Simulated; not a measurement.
## fcc Cu: the defect Cu vacancy (V_Cu)

These are PBE, PAW (plane waves to 420 eV) values and carry that method's errors. Details: 32-site cell; 6×6×6 shifted k-points; start: the Cu site; no Hubbard U; finite-size errors of tenths of an eV; the relaxation kept the symmetry of the starting site.

Neighbours after relaxation, in Å: of the emptied site: Cu 2.54, Cu 2.54, Cu 2.54, Cu 2.54, Cu 2.54, Cu 2.54, Cu 2.54, Cu 2.54 (the shell may go on).

Formation energies E_f are those of the neutral cell. Chemical conditions: host crystal and elements as references (Δμ(Cu) = 0.00 eV; only phases computed here count, gases as isolated molecules at 0 K). Reference phases: Cu: fcc Cu.

```
charge         moment (μB)  point group  largest move off a lattice site (Å)  E_f, host crystal and elements as references (eV)
------  ------------------  -----------  -----------------------------------  -------------------------------------------------
0       not spin-polarised           Oh                                 0.03                                               1.11
```

Point groups are those of the whole cell at tolerances of 0.03 and 0.1 Å ("near" where only the looser one holds); none is given for unsettled states.

All states together cost very roughly 4 core-minutes.
